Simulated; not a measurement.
We look at the energy of one form of SiO2 over another. The value is E(A) − E(B), in meV per atom.

A: SiO2 (Pbcn), 12 atoms in the cell, k-point mesh 8×8×8 on the run's own vectors.
```cif
data_O8Si4
_chemical_formula_sum 'Si4 O8'
_space_group_name_H-M_alt 'P 1'
_space_group_IT_number 1
_cell_length_a 4.11468
_cell_length_b 4.52620
_cell_length_c 5.08160
_cell_angle_alpha 90.000
_cell_angle_beta 90.000
_cell_angle_gamma 90.000
loop_
_space_group_symop_operation_xyz
  'x, y, z'
loop_
_atom_site_label
_atom_site_type_symbol
_atom_site_fract_x
_atom_site_fract_y
_atom_site_fract_z
_atom_site_occupancy
Si1 Si 0.50000 0.25000 0.65192 1
Si2 Si 0.50000 0.75000 0.34808 1
Si3 Si 0.00000 0.75000 0.84808 1
Si4 Si 0.00000 0.25000 0.15192 1
O1 O 0.73092 0.42011 0.38239 1
O2 O 0.26908 0.57989 0.61761 1
O3 O 0.76908 0.92011 0.11761 1
O4 O 0.23092 0.07989 0.88239 1
O5 O 0.23092 0.57989 0.11761 1
O6 O 0.76908 0.42011 0.88239 1
O7 O 0.26908 0.07989 0.38239 1
O8 O 0.73092 0.92011 0.61761 1
```

B: SiO2 (quartz, P3₁21), 9 atoms in the cell, k-point mesh 12×12×6 on the run's own vectors.
O2Si has the trigonal space group P3₁21 (No. 152), Pearson symbol hP9. Conventional cell: a = b = 5.0203 Å, c = 5.5096 Å, α = β = 90.00°, γ = 120.00°. Si on 3a has 4 O at 1.626–1.628 Å (tetrahedral). O on 6c is coordinated by 2 Si at 1.626–1.628 Å (bent). (Neighbours: up to the widest gap in distance over summed covalent radii, below 1.35, at either atom.)

Computed with an electronic-structure code (plane waves, PAW), the program's default PAW set, cutoff 420 eV. The structures are at rest with PBE; other levels are single points on them. HSE06 runs on coarser k-point meshes, mended by the PBE difference between the two meshes. Neutral cells; Fermi-Dirac smearing of at most 0.05 eV in the solids, energies taken to zero width. The lattices are those relaxed with PBE, so at other levels the solids can be strained, which adds to the spread. A dispersion term (D3(BJ), or D4 for r2SCAN) was computed beside these levels and is taken off wherever the name lacks it. Nuclei at rest; no vibrational terms. Cells are local rest points, mostly with their start's symmetry. No phonons were computed, so the higher form may be unstable once its symmetry is let go.

**Question.** Predict the value from PBE.

**Answer.** 246 meV/atom for A less B, so SiO2 (quartz, P3₁21) (B) lies lower.

**Question.** How does the value move with the functional?

**Answer.** 
```csv
Method,value (meV/atom),less PBE
HSE06,232,-14
```

The levels shown span 14 meV/atom, from HSE06 (232) to PBE (246).

The program is a quantum-chemistry and plane-wave code.
